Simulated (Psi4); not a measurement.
Psi4 1.11, PBE0/def2-svp, scf_type pk: Hg(I)2 ([I][Hg][I]), 3 atoms. The geometry is a generated start, not checked to be a minimum at this level.

```json
{
  "task": "energy",
  "method": "pbe0",
  "basis": "def2-svp",
  "memory": "7 GB",
  "e_convergence": "1e-08",
  "d_convergence": "1e-07",
  "guess": "auto, which took SAD (default)",
  "diis_max_vecs": "10 (default)",
  "scf_initial_accelerator": "adiis (default)",
  "dft_radial_points": "75 (default)",
  "dft_spherical_points": "302 (default)",
  "effective_core_potentials": "those of the basis set, past Kr",
  "basis_functions": "84",
  "grid_points": "61780"
}
```

```xyz
3

Hg    -0.0002    -0.0005     0.0004
I     -0.2141     2.0199    -1.6102
I      0.2143    -2.0195     1.6098
```

The reference run uses exact four-centre integrals (scf_type = pk). Each setting ran once; only counts and results are compared.

Settings tried, all else as in the reference:
- scf_type = direct, screening = csam (default), ints_tolerance = 1e-05
- scf_type = direct, screening = csam (default), ints_tolerance = 1e-09
- scf_type = direct, screening = density, ints_tolerance = 1e-07
- scf_type = direct, screening = csam (default), ints_tolerance = 1e-07
- scf_type = direct, screening = density, ints_tolerance = 1e-09
- scf_type = direct, screening = density, ints_tolerance = 1e-05

Sort the settings: which keep to the reference within 1.0 meV/atom in energy, and which don't?

Within it: scf_type = direct, screening = density, ints_tolerance = 1e-09; scf_type = direct, screening = csam (default), ints_tolerance = 1e-09; scf_type = direct, screening = density, ints_tolerance = 1e-07; scf_type = direct, screening = csam (default), ints_tolerance = 1e-07; scf_type = direct, screening = density, ints_tolerance = 1e-05. Outside: scf_type = direct, screening = csam (default), ints_tolerance = 1e-05.

| setting | energy against the reference |
|---|---|
| scf_type = direct, screening = density, ints_tolerance = 1e-09 | under 0.001 meV/atom |
| scf_type = direct, screening = csam (default), ints_tolerance = 1e-09 | under 0.001 meV/atom |
| scf_type = direct, screening = density, ints_tolerance = 1e-07 | under 0.001 meV/atom |
| scf_type = direct, screening = csam (default), ints_tolerance = 1e-07 | +0.0043 meV/atom |
| scf_type = direct, screening = density, ints_tolerance = 1e-05 | −0.44 meV/atom |
| scf_type = direct, screening = csam (default), ints_tolerance = 1e-05 | −1.7 meV/atom |

Total energies are compared; such shifts often cancel in part in energy differences. No test of the SCF solution's stability was run. The tolerance is a choice made for this comparison.
